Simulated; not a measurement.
Band offsets of HgTe less CdTe at a (001) junction, both in the zinc blende type on the lattice of InSb strained by -3 %, plain interfaces, from a 6/6 superlattice relaxed at PBE. Every level ran on that geometry; hybrids on coarser meshes.

Levels used, each named beside its values: PBE (plane waves to 420 eV, PAW); HSE06 (plane waves to 420 eV, PAW); HSE06 with spin-orbit coupling (plane waves to 420 eV, PAW). Geometries and values that name no level are of the first. Values not marked SOC have no spin–orbit coupling. Its k-point mesh 7×7×1, Fermi–Dirac width 0.01 eV. HSE06 ran on meshes of its own (5×5×3, 4×4×1, 4×4×3); its edges and gaps are taken over the mesh and over extra points off it, mostly where PBE has its edges.

```
level      valence offset (eV)  conduction offset (eV)  alignment
---------  -------------------  ----------------------  ---------
HSE06                    +0.53                       –          –
HSE06+SOC                +0.48                   -0.57     type I
```

Why is there no PBE row?

PBE closes the gap, or all but closes it, in a layer or in the superlattice, so band counts don't tell its edges and its line-up can't be trusted.
